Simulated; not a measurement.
Calculations: plane-wave PAW DFT at the r2SCAN level (unnamed code 500 eV), no spin-orbit coupling.

One of the cells below gave these results:

Pressure: -12.7 GPa
Band gap: zero

Cell A:

```
CELL_PARAMETERS angstrom
      3.73852     0.00000     0.00000
      0.00000     3.73852     0.00000
      1.86926    -1.86926     2.53519
ATOMIC_POSITIONS crystal
  Ge 0.00000 0.00000 0.00000
  W  0.50000 0.50000 0.00000
```

Cell B:

```
CELL_PARAMETERS angstrom
      3.60598     0.00000     0.00000
      0.00000     5.09962     0.00000
      1.80299     2.54981     1.82130
ATOMIC_POSITIONS crystal
  Ge 0.00000 0.00000 0.00000
  W  0.00000 0.50000 0.00000
```

Cell C:

```
CELL_PARAMETERS angstrom
      0.00000     2.63176     2.63176
      2.63176     0.00000     2.63176
      2.63176     2.63176     0.00000
ATOMIC_POSITIONS crystal
  Ge 0.00000 0.00000 0.00000
  W  0.50000 0.50000 0.50000
```

Which cell is it?

Cell C, WGe (space group Fm-3m, No. 225). The others: cell A has pressure -8.1 GPa and band gap zero; cell B has pressure 0.5 GPa and band gap zero.

All three are strained cells of a hypothetical rock-salt WGe, run without spin polarisation on a 16×16×16 k-mesh. Relaxations can't break the symmetry they start with, and stability was not tested.
